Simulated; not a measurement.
**Short convergence ladders for CrNi₃ (P4mm, 4 atoms in the cell)**

```xyz
4
Lattice="3.5552 0.0000 0.0000 0.0000 3.5552 0.0000 0.0000 0.0000 3.5552" Properties=species:S:1:pos:R:3 pbc="T T T"
Cr     0.0000     0.0000     0.0500
Ni     0.0000     1.7776     1.7776
Ni     1.7776     0.0000     1.7776
Ni     1.7776     1.7776     0.0000
```
Moments meant for the start (each program seeds them in its own way; μB, in the order of the atoms Cr Ni Ni Ni): 3.0 0.0 0.0 0.0.

Base method: PBEsol, default PAW files made with PBE (plane waves).

Base settings: basis.ecutwfc = 420 eV; kpoints.mp_grid.grid = 9 9 9; hamiltonian.xc = pbesol; hamiltonian.pseudopotentials = {kind: paw} (the program's default PAW files); magnetization.spin_polarized = true; scf.occupations.method = gaussian; scf.occupations.width = 0.1 eV.

The count of work is k-points × plane waves × bands × iterations; it is no time. Core times come from one kind of shared machine, to one figure; runs under 30 s give none.

**The k-point mesh**

Only quantities that move along the ladder and can be compared are tabulated.

The magnetic state is not the same in all runs (site moments differ, or a search went on to a lower state), so steps between rows are not convergence errors alone.

| kpoints.mp_grid.grid | free energy less the last step's (meV/atom) | pressure (GPa) | largest difference of a force vector from the last step's (eV/Å) | net moment (μB/atom) | count of work / last | core time / last (rough) |
|---|---|---|---|---|---|---|
| 2 2 2 | 59.74 | -7.39 | 0.111 | 0.875 | 0.051 | – |
| 3 3 3 | -4.36 | -9.72 | 0.055 | 0.722 | 0.044 | – |
| 4 4 4 | 25.35 | -10.07 | 0.102 | 0.501 | 0.14 | – |
| 6 6 6 | -0.55 | -9.85 | 0.021 | 0.558 | 0.30 | – |
| 8 8 8 | -0.50 | -10.13 | 0.008 | 0.528 | 0.56 | 0.6 |
| 9 9 9 | 0.89 | -10.01 | 0.001 | 0.540 | 0.60 | 0.9 |
| 11 11 11 | 0.00 | -9.99 | 0.000 | 0.541 | 1.0 | 1 |

Coarsest kpoints.mp_grid.grid that holds the net moment within 0.02 μB/atom of the last step, with all finer ones: 6 6 6, at 0.30 of the last step's count of work; the step before is off by 0.040 μB/atom.

Coarsest kpoints.mp_grid.grid that holds the forces within 0.005 eV/Å of the last step, with all finer ones: 9 9 9; the step before is off by 0.008 eV/Å.

Coarsest kpoints.mp_grid.grid that holds the free energy within 2 meV/atom of the last step, with all finer ones: 6 6 6, at 0.30 of the last step's count of work; the step before is off by 25 meV/atom.

**The k-point mesh at a smearing width of 0.05 eV**

In this ladder: scf.occupations.width = 0.05 eV.

Only quantities that move along the ladder and can be compared are tabulated.

```csv
kpoints.mp_grid.grid,free energy less the last step's (meV/atom),pressure (GPa),largest difference of a force vector from the last step's (eV/Å),net moment (μB/atom),count of work / last,core time / last (rough)
3 3 3,-2.36,-9.95,0.092,0.704,0.029,–
4 4 4,26.62,-10.17,0.109,0.492,0.086,–
5 5 5,-3.75,-10.35,0.007,0.529,0.080,–
7 7 7,0.58,-9.99,0.003,0.540,0.18,0.2
10 10 10,0.87,-10.04,0.002,0.540,0.60,0.7
12 12 12,0.00,-10.08,0.000,0.534,1.0,1
```

Coarsest kpoints.mp_grid.grid that holds the forces within 0.02 eV/Å of the last step, with all finer ones: 5 5 5, at 0.080 of the last step's count of work; the step before is off by 0.11 eV/Å.

Coarsest kpoints.mp_grid.grid that holds the pressure within 0.2 GPa of the last step, with all finer ones: 7 7 7, at 0.18 of the last step's count of work and about 0.2 of the last step's time; the step before is off by 0.28 GPa.

Coarsest kpoints.mp_grid.grid that holds the net moment within 0.02 μB/atom of the last step, with all finer ones: 5 5 5, at 0.080 of the last step's count of work; the step before is off by 0.041 μB/atom.

**The SCF threshold**

The mesh stays at the base's, so the ladder's end is converged at best in this setting alone.

Only quantities that move along the ladder and can be compared are tabulated.

| scf.convergence.dr2_threshold | free energy less the last step's (meV/atom) | pressure (GPa) | count of work / last | core time / last (rough) |
|---|---|---|---|---|
| 0.1 eV | 1.70 | -9.70 | 0.38 | 0.7 |
| 0.001 eV | 0.15 | -9.94 | 0.48 | 0.9 |
| 1e-05 eV | 0.00 | -10.02 | 0.57 | 0.8 |
| 1e-12 eV | 0.00 | -10.01 | 1.0 | 1 |

Coarsest scf.convergence.dr2_threshold that holds the pressure within 0.1 GPa of the last step, with all finer ones: 0.001 eV; the step before is off by 0.32 GPa.

Coarsest scf.convergence.dr2_threshold that holds the free energy within 0.5 meV/atom of the last step, with all finer ones: 0.001 eV; the step before is off by 1.7 meV/atom.

On the base run: the starting cell comes from a database of computed structures (which also holds hypothetical and non-ambient phases and stackings), without a prior relaxation at this level. Its lattice was rescaled by up to half a per cent. One atom was moved a little off its site on purpose. Only Cr was given a starting moment, and the cell holds one Cr atom, so all Cr moments are parallel; in the base run Ni stays almost without a moment. Other magnetic orders, such as starts with moments on Ni or larger cells, were not tried. In the base run, with a pressure of about -10 GPa the cell is away from its equilibrium volume at this level. The program's pressure includes its estimate of the finite-basis (Pulay) stress.

Keys are those of the program.
